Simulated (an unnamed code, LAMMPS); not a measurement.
Σ65 (810) [001] symmetric tilt, annealed from start 2, in Si (diamond structure). Cell 44.10 × 16.41 × 26.15 Å, Si912, 912 atoms. Prepared with modified Tersoff potential of Kumagai et al. (Si.tersoff.mod) (LAMMPS): 40 ps at 1250 K, cooling over 40 ps and minimisation with the cell free along the normal, at the potential's lattice parameter; then scaled to the PBE one. 

Basis: localised support functions (accuracy medium) on a full density matrix. k-points: zone centre alone; occupations: Fermi-Dirac, 0.020 eV; spin polarisation not allowed. Scalar-relativistic, no spin-orbit coupling.

Problem. What energy, gap and bonding does PBE, support functions at accuracy medium on the grid of 420 eV run with the unnamed code give?

Solution. 
* **energy over the perfect crystal(s), per atom**: 98 meV/atom
* **boundary energy (mean of two; the reference samples k-space alike but not identically)**: 0.99 J/m²
* **electronic character of the cell**: no gap resolved at this smearing
* **coordination (neighbours within 2.816 Å)**: 0.9 % 3-fold, 96.9 % 4-fold, 2.2 % 5-fold
* **Si-Si bonds, mean ± spread**: 2.384 ± 0.054 Å
* **bond angles, mean ± spread**: 109.2° ± 8.3°
* **pressure**: -0.65 GPa
